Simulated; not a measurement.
A structure of MoTe2 on WTe2 (WTe2 trigonal-prismatic (1H), a metastable form; MoTe2 trigonal-prismatic (1H); the planes next to the gap being Te below and Te above; layers strained to one cell) off equilibrium:

```
CELL_PARAMETERS angstrom
      3.51016     0.00000     0.00000
     -1.75508     3.03989     0.00000
      0.00000     0.00000    28.34000
ATOMIC_POSITIONS crystal
  Te 0.66667 0.33333 0.31757
  W  0.33333 0.66667 0.38144
  Te 0.66667 0.33333 0.44531
  Te 0.33333 0.66667 0.55469
  Mo 0.66667 0.33333 0.61856
  Te 0.33333 0.66667 0.68243
```

The numbers are results of PBE (plane waves to 420 eV, PAW), not measurements. Scalar-relativistic, without spin–orbit coupling; the runs are not spin-polarised. Its k-point mesh 9×9×1, Fermi–Dirac width 0.01 eV. A dipole correction is on.

### Question
What forces act on the atoms (eV/Å, in the order given)?

### Answer
```tsv
atom	Fx	Fy	Fz
Te1	0.000	0.000	-0.336
W2	0.000	0.000	-0.117
Te3	0.000	0.000	0.111
Te4	0.000	0.000	0.047
Mo5	0.000	0.000	0.100
Te6	0.000	0.000	0.195
```
